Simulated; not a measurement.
Take Ni3Sn (space group Pmmn, No. 59; a = 4.208 Å, b = 5.258 Å, c = 4.490 Å; non-magnetic; a cell from a computed database, its experimental status unchecked) as the base. Axes: x, y, z lie along a, b, c of the conventional cell.

All numbers come from DFT with PBEsol, PAW potentials and a 420 eV plane-wave cutoff, spin-orbit coupling left out.

For the base:

```
Property                        Result
-----------------------------  -------
Pressure                       0.0 GPa
Shortest interatomic distance  2.501 Å
```

It is then changed as follows: tensile biaxial strain of 1.37 % in the plane normal to [001], as in epitaxy on a mismatched substrate; the out-of-plane cell vector and the atoms relax.

Question: Estimate the effect on the pressure.

Answer: The pressure (mean of the normal stresses, compression positive) goes from zero to -2.3 GPa.

Question: What does the calculation give for the shortest interatomic distance after the change?

Answer: The shortest interatomic distance falls by 0.005 Å to 2.496 Å.

Without a gap, meshes like the base's 11×9×10 leave anisotropic stresses uncertain by several tenths of a GPa, and small strain energies with them. Whether these cells are dynamically stable was not tested. Starting moments died away, wholly or in part, for the base; another magnetic solution may exist. The final runs are not spin-polarised.
